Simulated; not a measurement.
## Point-defect migration in zinc-blende ZnTe

Some mobile defects of zinc-blende ZnTe. Method: PBE, PAW (plane waves to 420 eV).

Barriers are those of the lowest checked hop between equivalent sites, from the lowest site run (climbing-image NEB, static, fixed cells, no finite-size terms; on the finer meshes named, energies are single points at the band's geometries). One hop need not carry long-range diffusion, and untried routes could be lower. Saddle orders were checked for a part of the study's bands only and are not shown. Vacancies start on their lattice site; split forms were not set up. Charge states are imposed. Spin-orbit coupling is left out.

| Defect | Route | Hop (Å) | Direction in the unit cell | Neighbours at the saddle | Cell | Barrier (eV) |
|---|---|---|---|---|---|---|
| interstitial Zn, charge +2 | Zn moves farthest | 4.35 | (-0.50, -0.50, 0.00) | Te at 2.98, 2 Te at 3.00, 2 Te at 3.16, Te at 3.19; 2 Zn at 2.78, Zn at 2.79, Zn at 2.92 Å | 64 sites, 2×2×2 shifted | 0.39 |
| Zn vacancy, charge -2 | a nearby Zn jumps into the vacancy | 4.22 | (0.00, 0.48, -0.48) | Te at 2.55, 2 Te at 3.00, Te at 3.04, Te at 3.05 Å | 64 sites, 2×2×2 shifted | 1.29 |
| Te vacancy, charge +2 | a nearby Te jumps into the vacancy (strongly reconstructed ends) | 4.47 | (0.00, -0.51, -0.51) | Zn at 2.53, Zn at 2.72, Zn at 2.91 Å | 64 sites, 2×2×2 shifted | 1.53 |
